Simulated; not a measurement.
## TlBiS2: response to strain

The reference is TlBiS2 (space group R-3m, No. 166; a = 4.1572 Å, c = 22.3342 Å (hexagonal axes)). Axes: x lies along a and z along c of the hexagonal cell.

Strains are applied to the cell and any free atomic positions relax; under biaxial strain the out-of-plane vector relaxes too.

All numbers come from plane-wave PAW DFT at the PBE level (unnamed code 420 eV), no spin-orbit coupling.

Notes on the quantities. energy relative to the base: free energy F.

| biaxial strain, plane normal [001], relaxed out of plane (%) | energy relative to the base (meV/atom) |
|---|---|
| 0 | 0.0 |
| 0.6 | 0.5 |
| 1.2 | 1.8 |
| 1.8 | ? |
| 2.4 | 7.0 |
| 3 | 10.9 |

Problem. Fit ΔE = Aε² + Bε³ (ε in %) to the rows shown and predict the withheld row.

Solution. Least squares on the printed values gives A = 1.26 and B = -0.016 meV/atom (largest residual 0.1 meV/atom); this predicts 4.0 meV/atom, and the run gives 4.0 meV/atom, in agreement.

Stability against distortions was not tested.
